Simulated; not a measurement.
Consider the formation energy of KC3 (I4/mmm) from the elements. Reaction: 3 C (graphite) + K (bcc) → KC3 (I4/mmm). The sign is products less reactants. The value is per atom of the solid.

KC3 (I4/mmm), 8 atoms in the cell; this is a structure built by hand that this text hasn't matched to a measured one, k-point mesh 8×8×8 on the run's own vectors.
```yaml
crystal:
  lattice:
    - [5.67204, 0.00000, 0.00000]
    - [0.00000, 5.67204, 0.00000]
    - [-2.83602, -2.83602, 8.00102]
  atoms:
    - { symbol: C, position: [0.79817, 0.79817, 0.59634] }
    - { symbol: C, position: [0.87675, 0.87675, 0.75350] }
    - { symbol: C, position: [0.96140, 0.96140, 0.92280] }
    - { symbol: C, position: [0.03860, 0.03860, 0.07720] }
    - { symbol: C, position: [0.12325, 0.12325, 0.24650] }
    - { symbol: C, position: [0.20183, 0.20183, 0.40366] }
    - { symbol: K, position: [0.75000, 0.25000, 0.50000] }
    - { symbol: K, position: [0.25000, 0.75000, 0.50000] }
```

C (graphite, P6₃/mmc), 4 atoms in the cell, k-point mesh 18×18×6 on the run's own vectors. Conventional cell: a = b = 2.4650 Å, c = 6.7419 Å, α = β = 90.00°, γ = 120.00°.

K (bcc, Im-3m), 1 atom in the cell, k-point mesh 16×16×16 on the run's own vectors. Conventional cell: a = b = c = 5.174 Å, α = β = γ = 90.00°.

All numbers come from an electronic-structure code, plane waves with PAW, the program's default PAW set, cutoff 420 eV, 500 eV for r2SCAN. The structures are at rest with PBE+D3(BJ); other levels are single points on them. HSE06 runs on coarser k-point meshes, mended by the PBE difference between the two meshes. Some cells are metallic or hold partly filled levels, where a hybrid on a coarse mesh is less sure. Neutral cells; Fermi-Dirac smearing of at most 0.10 eV in the solids, energies taken to zero width. The lattices are those relaxed with PBE+D3(BJ), so at other levels the solids can be strained, which adds to the spread. A dispersion term (D3(BJ), or D4 for r2SCAN) was computed beside these levels and is taken off wherever the name lacks it. No zero-point or thermal terms. No structure search was made; lower ones may exist.

Question: Predict the value from PBE.

Answer: 0.54 eV/atom, for 3 C (graphite) + K (bcc) → KC3 (I4/mmm).

Question: What do the other levels give, and how wide is the spread?

Answer: 
| Functional | value (eV/atom) | less PBE |
|---|---|---|
| PBE+D3(BJ) | 0.61 | 0.07 |
| r2SCAN+D4 | 0.58 | 0.04 |
| HSE06 | 0.60 | 0.06 |

The levels shown span 0.07 eV/atom, from PBE (0.54) to PBE+D3(BJ) (0.61).
